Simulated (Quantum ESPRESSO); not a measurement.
Density of states of Ir (Fm-3m, 1 atom in the cell).

```
Ir
1.0
   -1.92697     0.00000     1.92697
    0.00000     1.92697     1.92697
   -1.92697     1.92697     0.00000
Ir
1
Direct
  0.00000   0.00000   0.00000
```

Level of theory: PBEsol, SSSP 1.1.2 efficiency (PBE) pseudopotentials (plane waves; Quantum ESPRESSO).

SCF settings: ecutwfc = 40 Ry; ecutrho = 320 Ry; occupations = smearing; smearing = cold; degauss = 0.0073499 Ry; input_dft = pbesol; potentials = {Ir: Ir_pbe_v1.2.uspp.F.UPF}; K_POINTS = automatic 15 15 15 1 1 1; conv_thr = 1e-10 Ry; mixing_beta = 0.3. Keys of the DOS step: nscf.calculation = nscf; nscf.verbosity = high; nscf.nbnd = 14; nscf.startingwfc = random; nscf.diago_thr_init = 1e-06; nscf.diagonalization = cg; nscf.K_POINTS = automatic 23 23 23 0 0 0; dos.x.fildos = dos.dat; dos.x.Emin = -15 eV; dos.x.Emax = 30 eV; dos.x.DeltaE = 0.05 eV; dos.x.ngauss = 0; dos.x.degauss = 0.00735 Ry.

The starting cell comes from a database of computed structures (which also holds hypothetical and non-ambient phases and stackings), without a prior relaxation at this level. Spin-orbit coupling is off. Spin polarisation is off.

Total DOS (both spins), as means of the tabulated values in each energy bin; the zero is the program's Fermi level or highest filled level, and the curve is cut to this window:

```json
[
 {"E (eV)": "-7.80", "states/eV/cell": "0.51"},
 {"E (eV)": "-7.40", "states/eV/cell": "0.75"},
 {"E (eV)": "-7.00", "states/eV/cell": "1.20"},
 {"E (eV)": "-6.60", "states/eV/cell": "1.19"},
 {"E (eV)": "-6.20", "states/eV/cell": "1.13"},
 {"E (eV)": "-5.80", "states/eV/cell": "0.85"},
 {"E (eV)": "-5.40", "states/eV/cell": "1.04"},
 {"E (eV)": "-5.00", "states/eV/cell": "1.13"},
 {"E (eV)": "-4.60", "states/eV/cell": "1.16"},
 {"E (eV)": "-4.20", "states/eV/cell": "1.36"},
 {"E (eV)": "-3.80", "states/eV/cell": "1.52"},
 {"E (eV)": "-3.40", "states/eV/cell": "1.79"},
 {"E (eV)": "-3.00", "states/eV/cell": "1.18"},
 {"E (eV)": "-2.60", "states/eV/cell": "0.92"},
 {"E (eV)": "-2.20", "states/eV/cell": "1.01"},
 {"E (eV)": "-1.80", "states/eV/cell": "1.13"},
 {"E (eV)": "-1.40", "states/eV/cell": "1.12"},
 {"E (eV)": "-1.00", "states/eV/cell": "1.02"},
 {"E (eV)": "-0.60", "states/eV/cell": "0.71"},
 {"E (eV)": "-0.20", "states/eV/cell": "0.96"},
 {"E (eV)": "0.20", "states/eV/cell": "1.00"},
 {"E (eV)": "0.60", "states/eV/cell": "1.40"},
 {"E (eV)": "1.00", "states/eV/cell": "1.34"},
 {"E (eV)": "1.40", "states/eV/cell": "0.54"},
 {"E (eV)": "1.80", "states/eV/cell": "0.35"},
 {"E (eV)": "2.20", "states/eV/cell": "0.15"},
 {"E (eV)": "2.60", "states/eV/cell": "0.36"}
]
```

In the two bins next to zero the curve holds 0.96 and 1.00 states/eV/cell on average, so Ir is a metal at this level.
